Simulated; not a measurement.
## MgSe: response to strain

Start from MgSe in the rock salt structure (space group Fm-3m, No. 225; a = 5.3913 Å). Axes: x, y, z lie along the cube axes.

Strains are applied to the cell and any free atomic positions relax.

Level of theory: LDA, no spin-orbit coupling.

| case | electron mass | shortest interatomic distance | gap character | smallest direct gap | band gap |
|---|---|---|---|---|---|
| base | 0.49 mₑ along k, 0.23 mₑ across (at X) | 5.094 bohr | – | 2.60 eV | 1.72 eV |
| uniaxial strain ε_zz = −3.00 % | 0.46 mₑ along k, 0.24 mₑ across (at X) | 4.941 bohr | indirect, Γ → M | 2.77 eV | 1.62 eV |
| uniaxial strain ε_zz = −2.50 % | 0.46 mₑ along k, 0.24 mₑ across (at X) | 4.967 bohr | indirect, Γ → M | 2.74 eV | 1.64 eV |
| uniaxial strain ε_zz = −2.00 % | 0.47 mₑ along k, 0.24 mₑ across (at X) | 4.992 bohr | indirect, Γ → M | 2.71 eV | 1.65 eV |
| uniaxial strain ε_zz = −1.50 % | 0.47 mₑ along k, 0.24 mₑ across (at X) | 5.018 bohr | indirect, Γ → M | 2.68 eV | 1.67 eV |
| uniaxial strain ε_zz = +0.50 % | 0.48 mₑ along k, 0.23 mₑ across (at X) | 5.094 bohr | indirect, Γ → X | 2.55 eV | 1.68 eV |
| uniaxial strain ε_zz = +1.00 % | 0.48 mₑ along k, 0.23 mₑ across (at X) | 5.094 bohr | indirect, Γ → X | 2.50 eV | 1.65 eV |
| uniaxial strain ε_zz = +2.00 % | 0.47 mₑ along k, 0.23 mₑ across (at X) | 5.094 bohr | indirect, Γ → X | 2.40 eV | 1.59 eV |
| uniaxial strain ε_zz = +2.50 % | 0.47 mₑ along k, 0.23 mₑ across (at X) | 5.094 bohr | indirect, Γ → X | 2.36 eV | 1.56 eV |
| uniaxial strain ε_zz = +3.00 % | 0.47 mₑ along k, 0.24 mₑ across (at X) | 5.094 bohr | indirect, Γ → X | 2.31 eV | 1.54 eV |

Effective masses come from finite differences of ±0.01 Å⁻¹. Along k means along the line from Γ to the band edge. Whether these cells are dynamically stable was not tested. Labels are those of the standard path for the cell's own space group.
